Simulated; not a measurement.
Base system: ZnF2 in the rutile structure (space group P4_2/mnm, No. 136; a = 4.7173 Å, c = 3.1285 Å). Axes: x, y, z lie along a, b, c of the conventional cell.

Method: PBEsol (PAW, no SOC).

The change: every lattice vector is stretched by 1.20 %, atoms relaxed at fixed cell.

Predict the stress tensor and what it implies for the stiffness.

Stress of the strained cell less that of the base (GPa, compression positive):
```
  -3.39    0.00    0.00
   0.00   -3.39    0.00
   0.00    0.00   -4.28
```

Then B = −ΔP/(ΔV/V₀) with ΔV/V₀ = 0.0364 gives secant stiffness values (nonlinear terms included at this strain): B (at held cell shape, above the free-shape value) ≈ 101 GPa.

As a check, the harmonic strain energy −½ V₀ Δσ:ε is 4.8 meV/atom; the computed energy rise is 5.0 meV/atom.

Stability against distortions was not tested.
